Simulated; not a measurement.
Base system: BeSe in the zinc blende structure (space group F-43m, No. 216; a = 5.1289 Å). Axes: x, y, z lie along the cube axes.

Levels (PAW): PBEsol (420 eV, spin-orbit coupling left out); r2SCAN (500 eV, no spin-orbit coupling).

Its gap is 2.47 eV with PBEsol and 3.08 eV with r2SCAN.

It is then changed as follows: compressive biaxial strain of 1.41 % in the plane normal to [001], as in epitaxy on a mismatched substrate; the out-of-plane cell vector and the atoms relax.

With PBEsol the gap becomes 2.32 eV.

**Question.** If the r2SCAN correction stayed the same, what would the r2SCAN gap be, and what does the r2SCAN run give?

**Answer.** A rigid correction of +0.61 eV gives 2.93 eV. The r2SCAN run gives 2.93 eV, so the two effects roughly add.

Single points use the geometry relaxed with PBEsol. Stability against distortions was not tested.
